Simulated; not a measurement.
# A short convergence ladder for ScCuO2 (R-3m, 4 atoms in the cell)

```
ScCuO2
1.0
    1.61966     0.93511     5.71802
   -1.61966     0.93511     5.71802
    0.00000    -1.87023     5.71802
Sc Cu O
1 1 2
Cartesian
  0.00000   0.00000   8.57704
  0.00000   0.00000   0.00000
  0.00000   0.00000  15.32144
  0.00000   0.00000   1.83264
```

Base method: LDA (PW92), default PAW files made with PBE (plane waves).

Base settings: basis.ecutwfc = 420 eV; kpoints.mp_grid.grid = 9 9 9; hamiltonian.xc = lda; hamiltonian.pseudopotentials = {kind: paw} (the program's default PAW files); scf.occupations.method = fermi_dirac; scf.occupations.width = 0.01 eV.

**The force threshold of a relaxation**

On ScCuO2 (R3m, 4 atoms in the cell): one atom moved by 0.15 angstrom.

In this ladder: relax = atoms.

The mesh stays at the base's, so the ladder's end is converged at best in this setting alone.

Only quantities that move along the ladder and can be compared are tabulated.

```csv
relax.f_tol,free energy less the last step's (meV/atom),largest force left (eV/Å),relaxation steps
0.2 eV/Å,0.29,0.1759,4
0.05 eV/Å,0.01,0.0347,4
0.02 eV/Å,0.00,0.0003,5
0.001 eV/Å,0.00,0.0008,6
```

Coarsest relax.f_tol that holds the free energy within 0.1 meV/atom of the last step, with all finer ones: 0.05 eV/Å; the step before is off by 0.29 meV/atom.

Coarsest relax.f_tol that holds the largest force left within 0.02 eV/Å of the last step, with all finer ones: 0.02 eV/Å; the step before is off by 0.034 eV/Å.

On the base run: the starting cell comes from a database of computed structures (which also holds hypothetical and non-ambient phases and stackings), without a prior relaxation at this level. Its lattice was rescaled by up to half a per cent. In the base run, with a pressure of about -10 GPa the cell is away from its equilibrium volume at this level.

Keys are those of the program.
